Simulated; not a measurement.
# Effect of uniaxial strain ε_zz = −3.98 % on SnO

Take SnO (space group P4/nmm, No. 129; a = 3.793 Å, c = 4.764 Å; layered, stacked along the Cartesian z axis) as the base. Axes: x, y, z lie along a, b, c of the conventional cell.

It is then changed as follows: uniaxial strain ε_zz = −3.98 %, all other strain components held at zero, atoms relaxed at fixed cell.

All numbers come from r2SCAN+rVV10, no spin-orbit coupling. Settings: 9×9×7 k-points, 0.05 eV Fermi–Dirac smearing.

- Space group: P4/nmm (No. 129) (base P4/nmm (No. 129))
- Shortest interatomic distance: 2.212 Å (base 2.216 Å)
- Energy relative to the base (free energy F): +3.9 meV/atom
- Pressure (mean of the normal stresses, compression positive): 1.1 GPa (base 0.0 GPa)
- Band gap: zero, bands overlap (base 0.009 eV, nearly closed)
- Largest internal atomic displacement: 0.037 Å
- Stress (xx, yy, zz, yz, xz, xy; compression positive): (0.6, 0.6, 2.0, 0.0, 0.0, 0.0) GPa (rough)

A case with no gap was solved on a k-mesh chosen for an insulator, which is coarse for it. Without a gap, meshes like the base's 9×9×7 leave anisotropic stresses uncertain by several tenths of a GPa, and small strain energies with them. Stability against distortions was not tested. The base started in Cmce and relaxed to P4/nmm at this level. All final runs are without spin polarisation. Real SnO is a semiconductor with a small indirect gap, which this level nearly closes in the base.
